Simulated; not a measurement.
# (Mg,Hg)Te: HgMgTe2

A 16-atom cell of (Mg,Hg)Te started in the zinc blende structure, site fractions Mg 0.500, Hg 0.500, short-range order -0.17 among the nearest mixed sites of the first mixed sublattice (0 is random, a negative value favours unlike neighbours), space group Ima2 at the end, an ordered arrangement that its symmetry holds.

The mixing enthalpy is taken against the end members in the zinc blende type (which need not be the stable form of MgTe), relaxed in the same cell and mesh.

All values below come from PBE (plane waves to 420 eV, PAW). No spin–orbit coupling; with elements this heavy it can move edges by tenths of an eV. Its k-point mesh 4×4×4, Fermi–Dirac width 0.01 eV.

- volume per atom = 35.60 Å³
- Mg–Te bonds (within 1.22 times the sum of covalent radii) = 2.823 Å on average, from 2.817 to 2.826 (16)
- Hg–Te bonds (within 1.22 times the sum of covalent radii) = 2.875 Å on average, from 2.869 to 2.886 (16)
- mixing enthalpy per site of the mixed sublattice = 25 meV
- departure of the mean lattice parameter from Vegard's line = under 0.15 %, inside the noise of the relaxations
- PBE gap over the mesh and listed points off it = 0.38 eV

```
CELL_PARAMETERS angstrom
     -0.01046     6.57486     6.58903
      6.57486    -0.01046     6.58903
      6.56440     6.56440     0.00000
ATOMIC_POSITIONS crystal
  Mg 0.99984 0.99984 0.99722
  Hg 0.99989 0.99989 0.50098
  Hg 0.00054 0.50054 0.99946
  Mg 0.99875 0.49875 0.50125
  Hg 0.50054 0.00054 0.99946
  Mg 0.49875 0.99875 0.50125
  Hg 0.49989 0.49989 0.99923
  Mg 0.49984 0.49984 0.50310
  Te 0.12337 0.12337 0.12246
  Te 0.12740 0.12740 0.62618
  Te 0.12123 0.62897 0.12890
  Te 0.12897 0.62123 0.62090
  Te 0.62897 0.12123 0.12890
  Te 0.62123 0.12897 0.62090
  Te 0.62337 0.62337 0.13081
  Te 0.62740 0.62740 0.61901
```
